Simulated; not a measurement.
We consider YOBr (P4/nmm, No. 129, 6 atoms in the cell; start mp-768906), described by dielectric-dependent PBEsol hybrid (PAW).

Run with plane-wave cutoff 460 eV, 6×6×4 k mesh (along the axes of the cell as run), Fermi–Dirac smearing 0.01 eV, scalar-relativistic PAW data made under PBE.

Cell (relaxed with PBE-D3(BJ)):

```
CELL_PARAMETERS angstrom
      3.83210     0.00000     0.00000
      0.00000     3.83210     0.00000
      0.00000     0.00000     8.19453
ATOMIC_POSITIONS crystal
  Y  0.00000 0.50000 0.13809
  Y  0.50000 0.00000 0.86191
  Br 0.00000 0.50000 0.66252
  Br 0.50000 0.00000 0.33748
  O  0.00000 0.00000 0.00000
  O  0.50000 0.50000 0.00000
```

Q: What does this level give for the band gap?

A: 
- band gap: 6.09 eV (on the SCF k mesh)

Note: cell and atoms aren't relaxed at this level (largest force component 0.48 eV/Å, pressure -2.3 GPa).

Spin–orbit coupling is not included.

Static lattice: no zero-point or thermal effects.

Computing time: about 13 core-minutes (a rough figure).

A start named mp-… is a Materials Project structure, which need not be a measured phase.
